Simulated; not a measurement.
Base system: CdTe (space group P3_121, No. 152; a = 4.524 Å, c = 10.262 Å; a cell from a computed database, its experimental status unchecked). Axes: x lies along a and z along c of the hexagonal cell.

The values are results of an electronic-structure code, PBEsol, PAW, cutoff 420 eV, no spin-orbit coupling, not measurements.

Base values:

The hole mass is 0.26, 0.26, 0.48 mₑ (at A). The volume per atom comes out as 30.31 Å³ and the smallest direct gap comes out as 0.16 eV.

One thing is altered: biaxial strain −2.73 %, plane normal [001], relaxed out of plane (Cartesian); in-plane vectors clamped, the third vector and the atoms free.

Q: What does the calculation give for the electron mass, hole mass, volume per atom and smallest direct gap after the change?

A: The electron mass (principal values) is 0.058, 0.074, 0.074 mₑ (at Γ); the hole mass (principal values) becomes 0.28, 0.28, 0.58 mₑ (at A) (base: 0.26, 0.26, 0.48 mₑ (at A)); the volume per atom falls by 1.00 Å³, from 30.31 Å³ to 29.31 Å³; the smallest direct gap grows by 0.524 eV (0.16 eV → 0.69 eV).

Spin-orbit coupling, missing from the scalar runs, can matter with Te. Masses are band curvatures over ±0.01 Å⁻¹ around the edge. Whether these cells are dynamically stable was not tested. This is not the structure that CdTe has at room temperature and ambient pressure. A zero or small gap of CdTe can be the functional's error rather than a property of the material.
